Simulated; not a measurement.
Results of PBEsol (plane waves, PAW) for CaZn2As2 (P-3m1, No. 164, 5 atoms in the cell; start mp-9571).

Numerical settings: plane-wave cutoff 500 eV, 12×12×6 k mesh (along the axes of the cell as run), Fermi–Dirac smearing 0.05 eV, scalar-relativistic PAW data made under PBE.

Cell (relaxed at this level):

```xyz
5
Lattice="4.1194 0.0000 0.0000 -2.0597 3.5675 0.0000 0.0000 0.0000 6.9074" Properties=species:S:1:pos:R:3 pbc="T T T"
Ca     0.0000     0.0000     0.0000
Zn     0.0000     2.3783     4.3570
Zn     2.0597     1.1892     2.5504
As     0.0000     2.3783     1.7778
As     2.0597     1.1892     5.1296
```

What does this level give for the band gap?


band gap: 0.45 eV (on the SCF k mesh)

Note: the relaxation could not lower the start's symmetry, so the cell can be a saddle point above a distorted one.

Spin–orbit coupling is not included.

Static lattice: no zero-point or thermal effects.

A start named mp-… is a Materials Project structure, which need not be a measured phase.
